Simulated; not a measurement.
Consider the formation energy of SrVO3 (cubic perovskite, Pm-3m) from the elements. Reaction: Sr (fcc) + V (bcc) + 3/2 O2 (gas) → SrVO3 (cubic perovskite). The sign is products less reactants. The value is per atom of the solid.

SrVO3 (cubic perovskite, Pm-3m), 5 atoms in the cell; metallic (partly filled levels) with PBE; spin state with PBE: net moment 0.3 μB a cell, k-point mesh 10×10×10 on the run's own vectors.
```
CELL_PARAMETERS angstrom
      3.85932     0.00000     0.00000
      0.00000     3.85932     0.00000
      0.00000     0.00000     3.85932
ATOMIC_POSITIONS crystal
  Sr 0.00000 0.00000 0.00000
  V  0.50000 0.50000 0.50000
  O  0.50000 0.00000 0.50000
  O  0.00000 0.50000 0.50000
  O  0.50000 0.50000 0.00000
```

Sr (fcc, Fm-3m), 1 atom in the cell, k-point mesh 18×18×18 on the run's own vectors. Conventional cell: a = 6.0386 Å, b = 6.0386 Å, c = 6.0386 Å, α = 90.00°, β = 90.00°, γ = 90.00°.

V (bcc, Im-3m), 1 atom in the cell; spin state with PBE: no moments, k-point mesh 28×28×28 on the run's own vectors. Conventional cell: a = b = c = 2.9989 Å, α = β = γ = 90.00°.

An isolated O2 molecule (triplet) in a box of 11 × 11 × 13 Å.

Plane-wave PAW calculations with the program, its PAW set soft_1, cutoff 420 eV. The structures are at rest with PBE. Neutral cells; Fermi-Dirac smearing of at most 0.10 eV in the solids, energies taken to zero width. A dispersion term (D3(BJ), or D4 for r2SCAN) was computed beside these levels and is taken off wherever the name lacks it. Space groups of crystals are read within 0.01 Å. Nuclei at rest; no vibrational terms. The structures are the rest points that the relaxations reached, not proven lowest. The d electrons get no Hubbard U. Spin states are those reached from the starting moments, not proven ground states. Where moments are parallel, another order may lie lower.

**Question.** Estimate the value that PBE returns for this input.

**Answer.** -2.74 eV/atom, for Sr (fcc) + V (bcc) + 3/2 O2 (gas) → SrVO3 (cubic perovskite).
